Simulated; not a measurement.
Input:

Host crystal: monolayer 1H WS2, with a band gap (PBE, scalar-relativistic without spin-orbit coupling).

End structure of H2O on monolayer 1H WS2, one in a 3x3 cell, started at the site 'top S':

```
CELL_PARAMETERS angstrom
      9.56220     0.00000     0.00000
     -4.78110     8.28111     0.00000
      0.00000     0.00000    22.50000
ATOMIC_POSITIONS crystal
  W  0.11090 0.22244 0.49988
  W  0.11100 0.55536 0.49989
  W  0.11096 0.88872 0.50004
  W  0.44488 0.22224 0.50005
  W  0.44444 0.55556 0.50000
  W  0.44473 0.88925 0.50008
  W  0.77764 0.22216 0.49987
  W  0.77780 0.55559 0.50002
  W  0.77782 0.88894 0.50002
  S  0.22207 0.11148 0.56935
  S  0.22215 0.44447 0.56956
  S  0.22212 0.77732 0.56949
  S  0.55610 0.11137 0.56970
  S  0.55561 0.44447 0.56967
  S  0.55559 0.77782 0.56967
  S  0.88880 0.11127 0.56957
  S  0.88884 0.44429 0.56957
  S  0.88882 0.77774 0.56967
  S  0.22233 0.11110 0.43047
  S  0.22237 0.44456 0.43028
  S  0.22237 0.77794 0.43043
  S  0.55548 0.11106 0.43027
  S  0.55561 0.44442 0.43041
  S  0.55558 0.77788 0.43044
  S  0.88876 0.11096 0.43029
  S  0.88878 0.44453 0.43030
  S  0.88891 0.77780 0.43040
  O  0.33311 0.00721 0.69943
  H  0.27559 0.05044 0.67747
  H  0.27436 0.89289 0.68989
```

Set-up: 30 atoms; mesh 2x2x1; 0.01 eV smearing; dipole correction on; 1 atoms held, the rest relaxed; no symmetry held; no spin, no spin-orbit, no U. At the end no host atom lies within bonding distance. In D3-corrected PBE it is, or lies within 0.03 eV of, the lowest of the starts that converged.

A negative adsorption energy means that the adsorbate is more stable on the surface than in its reference.

Task: Estimate the change of the step from the bottom to the top vacuum level, against the clean slab that PBE with D3(BJ) dispersion run with an electronic-structure code returns for this input.

Result: 0.50 eV

Task: What is the computed adsorption energy against H2O(g) (PBE with D3(BJ) dispersion)?

Result: -0.17 eV
